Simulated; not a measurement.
# ZrC, response to strain

Consider ZrC in the rock salt structure (space group Fm-3m, No. 225; a = 4.7088 Å; relaxed with 0.1 eV smearing). Axes: x, y, z lie along the cube axes.

Strains are applied to the cell and any free atomic positions relax; under biaxial strain the out-of-plane vector relaxes too.

Method: PBE, PAW, cutoff 420 eV, no SOC.

Notes on the quantities. energy relative to the base: free energy F.

| biaxial strain, plane normal [111], relaxed out of plane (%) | energy relative to the base (meV/atom) |
|---|---|
| 0 | 0.0 |
| 0.42 | 0.7 |
| 0.83 | 2.6 |
| 1.25 | ? |
| 1.67 | 10.5 |
| 2.08 | 16.2 |
| 2.5 | 23.1 |

Q: Fit ΔE = Aε² + Bε³ (ε in %) to the rows shown and predict the withheld row.

A: Least squares on the printed values gives A = 3.91 and B = -0.085 meV/atom (largest residual 0.0 meV/atom); this predicts 5.9 meV/atom, and the run gives 5.9 meV/atom, in agreement.

Whether these cells are dynamically stable was not tested. The final runs are not spin-polarised.
